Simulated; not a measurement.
# A computed series for PbF2: pressure series

Base system: PbF2 in the fluorite structure (space group Fm-3m, No. 225; a = 5.8987 Å).

Cell and atoms are relaxed at each pressure.

The values are results of PBEsol (PAW; 420 eV plane waves; no spin-orbit coupling), not measurements.

Notes on the quantities. enthalpy: H = E + PV relative to the base's energy.

```csv
variant,lattice parameter a,band gap,gap character,enthalpy
base,5.899 Å,4.31 eV,"indirect, W → X",–
pressure −2 GPa,…,4.31 eV,"indirect, W → X",-0.22 eV/atom
pressure −1 GPa,5.925 Å,4.31 eV,"indirect, W → X",-0.11 eV/atom
pressure 0.9 GPa,5.876 Å,4.30 eV,"indirect, W → X",+0.10 eV/atom
pressure 2.1 GPa,5.848 Å,4.30 eV,"indirect, W → X",+0.22 eV/atom
pressure 4.5 GPa,5.797 Å,…,"indirect, W → X",+0.47 eV/atom
pressure 15 GPa,5.629 Å,…,"indirect, W → X",+1.48 eV/atom
pressure 22.5 GPa,5.541 Å,4.14 eV,"indirect, W → Γ–X (80 % along)",+2.16 eV/atom
pressure 30 GPa,5.467 Å,4.06 eV,"indirect, W → Γ–X (80 % along)",+2.81 eV/atom
```

Some entries are withheld; estimate them.


- pressure −2 GPa, lattice parameter a: 5.954 Å
- pressure 4.5 GPa, band gap: 4.28 eV
- pressure 15 GPa, band gap: 4.21 eV

Spin-orbit coupling, missing from the scalar runs, can matter with Pb. Load acts through the strain it causes; cell and atoms are relaxed under it. No phonon test of stability was made. No other phases were tried under pressure.
